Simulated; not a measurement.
**HfS2 under a change: Hf → Zr**

The parent structure is HfS2 in the CdI2 type structure (space group P-3m1, No. 164; a = 3.547 Å, c = 5.577 Å; layered, stacked along the Cartesian z axis).

Perturbation: every Hf is replaced by Zr; the structure is relaxed again.

Method: PBEsol-D3(BJ), PAW, 420 eV (no SOC). k-mesh 11×11×6 (Γ-centred); smearing 0.05 eV (Fermi–Dirac).

Volume per atom: 20.48 Å³ (base 20.26 Å³)
Density: 4.20 g/cm³ (base 6.63 g/cm³)
c/a ratio: 1.548 (base 1.572)
Space group: P-3m1 (No. 164) (base P-3m1 (No. 164))
Shortest interatomic distance: 2.533 Å (base 2.516 Å)
Band gap: 0.29 eV (base 0.45 eV)
Gap character: indirect, Γ → L (base indirect, Γ → L)
Width of the top valence band: 2.28 eV (base 2.39 eV)
Hole mass: 0.17 mₑ along c, 2.1 mₑ across (at Γ) (base 0.18 mₑ along c, 3.0 mₑ across (at Γ))
Valence-band top at Γ (three highest levels, from the VBM): 0.00, -0.35, -0.35 eV (base 0.00, -0.29, -0.29 eV)

Final structure:

```yaml
crystal:
  lattice:
    - [3.57807, 0.00000, 0.00000]
    - [-1.78904, 3.09870, 0.00000]
    - [0.00000, 0.00000, 5.54047]
  atoms:
    - { symbol: Zr, position: [0.00000, 0.00000, 0.00000] }
    - { symbol: S, position: [0.33333, 0.66667, 0.26470] }
    - { symbol: S, position: [0.66667, 0.33333, 0.73530] }
```

Cost of the whole job for the changed cell (relaxation, final SCF and bands): about 40 core-seconds (a rough figure).

Spin-orbit coupling, missing from the scalar runs, can matter with Hf. Masses are band curvatures over ±0.01 Å⁻¹ around the edge. Whether these cells are dynamically stable was not tested. The small computed gaps hold for this level of theory and these relaxed cells; semilocal functionals such as PBEsol usually underestimate gaps.
